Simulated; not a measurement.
Starting structure for the (221) surface of RuAl in its 1x1 cell (cut with top plane Al, bottom plane Ru), outermost plane spacing 0.50 Å in the ideal cut.

```
CELL_PARAMETERS angstrom
      4.24774     0.00000     0.00000
      2.12387     6.37160     0.00000
      0.00000     0.00000    27.00000
ATOMIC_POSITIONS crystal
  Ru 0.61111 0.77778 0.30532
  Al 0.22222 0.55556 0.32386
  Ru 0.83333 0.33333 0.34240
  Al 0.44444 0.11111 0.36094
  Ru 0.05556 0.88889 0.37949
  Al 0.66667 0.66667 0.39803
  Ru 0.27778 0.44444 0.41657
  Al 0.88889 0.22222 0.43511
  Ru 0.50000 0.00000 0.45365
  Al 0.11111 0.77778 0.47219
  Ru 0.72222 0.55556 0.49073
  Al 0.33333 0.33333 0.50927
  Ru 0.94444 0.11111 0.52781
  Al 0.55556 0.88889 0.54635
  Ru 0.16667 0.66667 0.56489
  Al 0.77778 0.44444 0.58343
  Ru 0.38889 0.22222 0.60197
  Al 0.00000 0.00000 0.62051
  Ru 0.61111 0.77778 0.63906
  Al 0.22222 0.55556 0.65760
  Ru 0.83333 0.33333 0.67614
  Al 0.44444 0.11111 0.69468
```

All values below come from PBE (plane waves to 420 eV, PAW).

Slab: 22 atoms, Al11Ru11, 10.5 Å thick at the start; k 9x6x1, smearing 0.1 eV, dipole-corrected; all atoms relaxed; held to the part of the start's symmetry that mesh and held atoms allow; no spin, no spin-orbit, no U.

Problem. Which atoms move most when this structure relaxes, how far, and what energy is gained?

Solution. the energy falls by 0.31 eV. Moves over a fifth of the largest (Å, atoms counted from 1):

| atom | Δx | Δy | Δz |
|---|---|---|---|
| Ru1 | 0.00 | -0.11 | 0.28 |
| Ru5 | 0.00 | 0.01 | -0.23 |
| Al22 | 0.00 | 0.06 | -0.16 |
| Al6 | 0.00 | -0.02 | 0.12 |
| Al2 | 0.00 | -0.11 | 0.02 |

Path of the relaxation:

```csv
step,E − E_final (eV),largest force component (eV/Å)
1,0.306,1.168
2,0.056,0.316
3,0.019,0.168
4,0.008,0.114
5,0.001,0.052
6,0.000,0.016
7,0.000,0.016
```
